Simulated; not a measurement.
## Nb vacancy + Ti on the Nb site (V_Nb+Ti_Nb) in bcc Nb

These are PBE, PAW (plane waves to 420 eV) values and carry that method's errors. Cell and caveats: 54-site cell; 4×4×4 shifted k-points; start: the Nb site; Nb 2.87 Å away; no Hubbard U; energies good to tenths of an eV; the relaxation kept the symmetry of the starting site; relaxed from one start, so a lower configuration may exist.

Neighbours after relaxation, in Å: of the emptied site: Ti 2.64, Nb 2.70, Nb 2.75, Nb 2.75, Nb 2.75, Nb 2.77, Nb 2.77, Nb 2.77 (the shell may go on); of the Ti atom: Nb 2.87, Nb 2.87, Nb 2.87, Nb 2.94, Nb 2.94, Nb 2.94, Nb 3.03, Nb 3.08 (the shell may go on).

Formation energies E_f are those of the neutral cell. Chemical conditions: host crystal and elements as references (Δμ(Nb) = 0.00 eV, Δμ(Ti) = 0.00 eV; Ti taken from its element, since no compound that bounds it was computed at this level; only phases computed here count, gases as isolated molecules at 0 K). Reference phases: Nb: bcc Nb, Ti: hcp Ti.

The name describes the start; the neighbours show where the atoms ended.

```json
[
 {"charge": "0", "moment (μB)": "not spin-polarised", "point group": "C3v", "largest move off a lattice site (Å)": "0.23", "E_f, host crystal and elements as references (eV)": "2.78"}
]
```

Point groups are those of the whole cell at tolerances of 0.03 and 0.1 Å ("near" where only the looser one holds); none is given for unsettled states.

All states together cost around 70 core-minutes (rough).
